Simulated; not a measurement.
Start from SiSe₂ (space group Ibam, No. 72; a = 6.2409 Å, b = 9.9986 Å, c = 5.8778 Å; made of chains). Axes: x, y, z lie along a, b, c of the conventional cell.

Method: r2SCAN, PAW, cutoff 500 eV, without spin-orbit coupling.

Before the change:

The pressure comes out as 0.00 GPa and the band gap is 2.31 eV.

It is then changed as follows: compressive biaxial strain of 0.68 % in the plane normal to [001], as in epitaxy on a mismatched substrate; the out-of-plane cell vector and the atoms relax.

Problem. What does the calculation give for the pressure after the change?

Solution. The pressure (mean of the normal stresses, compression positive) goes from zero to 0.06 GPa.

Problem. How does this affect the band gap?

Solution. The band gap decreases by 0.04 eV to 2.27 eV.

Problem. Predict the new out-of-plane strain.

Solution. The out-of-plane strain amounts to +0.03 %.

A biaxial case was relaxed in a doubled cell and then solved in the primitive one. Stability against distortions was not tested. No dispersion term is included, though the crystal is made of layers, chains or molecules, so its spacings can come out too wide.
